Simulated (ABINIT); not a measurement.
ABINIT run on a sheet of SnS2 (3 atoms in the cell): self-consistent single point.

Method: PBE, PAW (JTH v2.0 PBE PAW) (plane waves; ABINIT).

The change in words: lattice scaled in the plane by 0.98. Reference geometry:
```xyz
3
Lattice="3.6114 0.0000 0.0000 -1.8057 3.1276 0.0000 0.0000 0.0000 16.9363" Properties=species:S:1:pos:R:3 pbc="T T T"
Sn     0.0052     0.0409     8.4857
S      0.0140     2.0793     9.9345
S      1.7865     1.0074     6.9843
```

Reference input (self-consistent single point, DFT, PBE, plane waves, PAW (JTH v2.0 PBE PAW)): pseudos = [Sn.GGA_PBE-JTH.xml, S.GGA_PBE-JTH.xml]; ecut = 42 Ry; pawecutdg = 84 Ry; pawxcdev = 0; ixc = 11; occopt = 3; tsmear = 0.136 eV; ngkpt = 9 9 1; nshiftk = 1; shiftk = 0 0 0; potentials = JTH v2.0 PBE PAW; nband = 18. This run's input differs from it in these lines:

```diff
@@ -5,4 +5,4 @@
 rprim
-         6.8246003902    0.0000000000    0.0000000000
-        -3.4123011400    5.9102771918    0.0000000000
+         6.6881092516    0.0000000000    0.0000000000
+        -3.3440555707    5.7920710432    0.0000000000
          0.0000000000    0.0000000000   32.0049666748
@@ -13,5 +13,5 @@
 xcart
-         0.0098512983    0.0772414126   16.0355764729
-         0.0264583475    3.9293650471   18.7735053571
-         3.3759896044    1.9036707321   13.1983681822
+         0.0096542734    0.0756965765   16.0355764729
+         0.0259291714    3.8507773441   18.7735053571
+         3.3084702362    1.8655971227   13.1983681822
 ecut 42 Ry
```

Log, with long lists cut:

```
--- !BeginCycle
solver: {iscf: 17, nstep: 80, nline: 4, wfoptalg: 10, }
tolerances: {toldfe: 1.00E-09, }
...

     iter   Etot(hartree)      deltaE(h)  residm     nres2
 ETOT  1  -90.341868112050    -9.034E+01 7.835E-02 3.768E+00
 ETOT  2  -90.396411246502    -5.454E-02 1.069E-02 8.308E-01
 ETOT  3  -90.395372511848     1.039E-03 2.024E-03 4.054E-02
 ETOT  4  -90.395406420224    -3.391E-05 2.983E-03 5.723E-03
 ETOT  5  -90.395405848559     5.717E-07 1.300E-03 8.043E-04
   [... 13 lines left out ...]
 ETOT 19  -90.395426003880    -4.519E-09 1.059E-05 2.639E-10
 ETOT 20  -90.395426004988    -1.108E-09 4.858E-06 5.466E-11
 ETOT 21  -90.395426005056    -6.848E-11 3.262E-06 1.668E-11
 ETOT 22  -90.395426005107    -5.069E-11 2.962E-06 8.248E-12
 At SCF step   22, etot is converged :
  for the second time, diff in etot=  5.069E-11 < toldfe=  1.000E-09

 Cartesian components of stress tensor (hartree/bohr^3)
  sigma(1 1)= -1.22945870E-04  sigma(3 2)=  3.08347664E-06
  sigma(2 2)= -1.24058967E-04  sigma(3 1)=  8.00057488E-06
  sigma(3 3)= -6.58845378E-05  sigma(2 1)= -1.93844142E-06

 ----iterations are completed or convergence reached----

 reduced coordinates (array xred) for    3 atoms
       0.007978000010      0.013069000006      0.501033999999
       0.336295000007      0.664836000004      0.586581000001
       0.655727000007      0.322095000007      0.412385000000
 cartesian forces (eV/Angstrom) at end:
    1     -0.07580081846941    -0.46853371488490    -0.58011606055314
    2     -0.04442640613150     0.20326610979763     1.06086009073717
   [... lines left out ...]
 Fermi (or HOMO) energy (eV) =  -1.59233   Average Vxc (eV)=  -4.11274
   [... lines left out ...]
'-kT*entropy'       : -3.83912022341186E-05
total_energy        : -9.03954260178502E+01
total_energy_eV     : -2.45978463655995E+03
...

-Cartesian components of stress tensor (GPa)         [Pressure=  3.0685E+00 GPa]
- sigma(1 1)= -3.61719177E+00  sigma(3 2)=  9.07189997E-02
- sigma(2 2)= -3.64994021E+00  sigma(3 1)=  2.35385000E-01
- sigma(3 3)= -1.93838970E+00  sigma(2 1)= -5.70309061E-02

 Calculation completed.
```

The run converged in 22 iterations. Against the reference run the free energy rises by 43.1 meV/atom, the largest force goes from 0.709 to 1.081 eV/Å and the gap on the mesh goes from 1.614 to 1.637 eV.

The starting cell was generated: these elements placed on a structure prototype, without a prior relaxation; it need not be a known phase or ordering of this composition. Its atoms were displaced at random. For this run, on top of that: lattice scaled in the plane by 0.98. Forces in this geometry exceed 1 eV/Å.

Cost on one core of a shared machine: roughly 3 min.
